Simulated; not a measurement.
**Fluorite CoSi₂**

These are PBE (PAW) values and carry that method's errors.

Settings: plane-wave cutoff 500 eV, 18×18×1 k mesh (along the axes of the cell as run), Fermi–Dirac smearing 0.05 eV, scalar-relativistic PAW data made under PBE.

Cell: relaxed at this level.

| Property | Value |
|---|---|
| surface energy of the (111) face | 1.48 J/m² |
| work function of the (111) face | 5.08 eV |

The slab of 18 atoms is relaxed and unreconstructed.

Static lattice: no zero-point or thermal effects.
